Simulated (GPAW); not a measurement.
# A short convergence ladder for TiC (Fm-3m, 2 atoms in the cell)

```yaml
crystal:
  lattice:
    - [0.00000, 2.15850, 2.15850]
    - [2.15850, 0.00000, 2.15850]
    - [2.15850, 2.15850, 0.00000]
  atoms:
    - { symbol: Ti, position: [0.00000, 0.00000, 0.00000] }
    - { symbol: C, position: [0.50000, 0.50000, 0.50000] }
```

Base method: PBE, GPAW PAW datasets PBE (gpaw-data 1.0.1) (plane waves; GPAW 25.7.0).

Base settings: mode = pw; ecut = 900 eV; xc = PBE; kpts = 7 7 7; mesh shift (steps) = 0 0 0; occupations.name = fermi-dirac; occupations.width = 0.1 eV; nbands = -8; convergence.density = 1e-05 e/electron; symmetry.symmorphic = false.

Core times come from one kind of shared machine, to one figure; runs under 30 s give none.

**The force threshold of a relaxation**

On TiC (I4mm, 2 atoms in the cell): one atom moved by 0.15 angstrom.

In this ladder: optimizer = BFGS.

The mesh stays at the base's, so the ladder's end is converged at best in this setting alone.

Only quantities that move along the ladder and can be compared are tabulated.

| fmax | free energy less the last step's (meV/atom) | largest force left (eV/Å) | relaxation steps | core time / last (rough) |
|---|---|---|---|---|
| 0.2 eV/Å | 0.23 | 0.0928 | 2 | 0.6 |
| 0.1 eV/Å | 0.23 | 0.0928 | 2 | 0.6 |
| 0.05 eV/Å | 0.00 | 0.0064 | 3 | 0.6 |
| 0.03 eV/Å | 0.00 | 0.0064 | 3 | 0.6 |
| 0.02 eV/Å | 0.00 | 0.0064 | 3 | 0.6 |
| 0.01 eV/Å | 0.00 | 0.0064 | 3 | 0.8 |
| 0.005 eV/Å | 0.00 | 0.0017 | 4 | 0.8 |
| 0.001 eV/Å | 0.00 | 0.0006 | 7 | 1 |

Coarsest fmax that holds the free energy within 0.05 meV/atom of the last step, with all finer ones: 0.05 eV/Å; the step before is off by 0.23 meV/atom.

Coarsest fmax that holds the largest force left within 0.005 eV/Å of the last step, with all finer ones: 0.005 eV/Å; the step before is off by 0.0058 eV/Å.

Two neighbours can agree and both be off: 0.2 eV/Å and 0.1 eV/Å differ by 0.00 meV/atom in the free energy, yet lie about 0.23 meV/atom from the last step.

On the base run: the starting cell has typed, rounded lattice constants, without a prior relaxation at this level. Its lattice was rescaled by up to half a per cent. Spin polarisation is off.
